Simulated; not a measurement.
Surface energy of the (100) surface of rock-salt TaC in its 1x1 cell (cut with top plane C + Ta, bottom plane C + Ta), outermost plane spacing 2.24 Å in the ideal cut, worked from total energies, which count from the potentials' own zero.

Computed with PBE (plane waves to 420 eV, PAW).

Set-up: 12 atoms, C6Ta6, 11.2 Å thick at the start; mesh 12x12x1; 0.1 eV smearing; dipole correction on; all atoms relaxed; start symmetry kept, larger cells not searched; no spin, no spin-orbit, no U.

```csv
quantity,value
"slab, C6Ta6",-61104.4481 eV
"bulk cell, CTa, on the slab's in-plane mesh",-10184.3841 eV
area of one face,10.016 Å²
```

Q: What surface energy follows, as the mean over the slab's two faces?

A: the slab holds N = 6 bulk cells, so E(slab) − N·E(bulk) = 1.856 eV. Divided by 2A = 20.03 Å² this is 92.7 meV/Å², and with 1 eV/Å² = 16.02 J/m², γ = 1.48 J/m².
